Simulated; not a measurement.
N on the 1x1 (0001) surface of hcp Ti, one in a 2x2 cell: adsorption energies (eV for each) against ½ N2(g) (plane waves, PAW). Structures relaxed with PBE; the other functionals are single points on them, with slab and gas at the same level. No dispersion, zero-point or thermal terms. Rows are starts at which the adsorbate stayed; left out, since it moved away, changed or didn't bind there, or the run didn't converge: bridge Ti-Ti (span 2.9 Å).

Model: 17-atom slab, 6.8 Å thick at the start under the adsorbate (thin: gaps and levels are the slab's own), 6x6x1 mesh, Fermi-Dirac 0.1 eV, dipole correction, 8 atoms held, the rest relaxed; each run with such symmetry as its start has; spin where the adsorbate may keep a moment, no spin-orbit, no U, no dispersion correction.

```csv
site,PBE,RPBE,r2SCAN
top Ti,0.22,0.24,-0.24
hollow Ti-Ti-Ti,-2.83,-2.60,-3.27
hollow Ti-Ti-Ti over Ti at depth 2.2 Å,-2.75,-2.51,-3.23
```

RPBE moves the energies by 0.17 eV on average against PBE and puts 'hollow Ti-Ti-Ti' lowest, as PBE does. r2SCAN moves the energies by -0.46 eV on average against PBE and puts 'hollow Ti-Ti-Ti' lowest, as PBE does.

The program is a code for electronic structure.
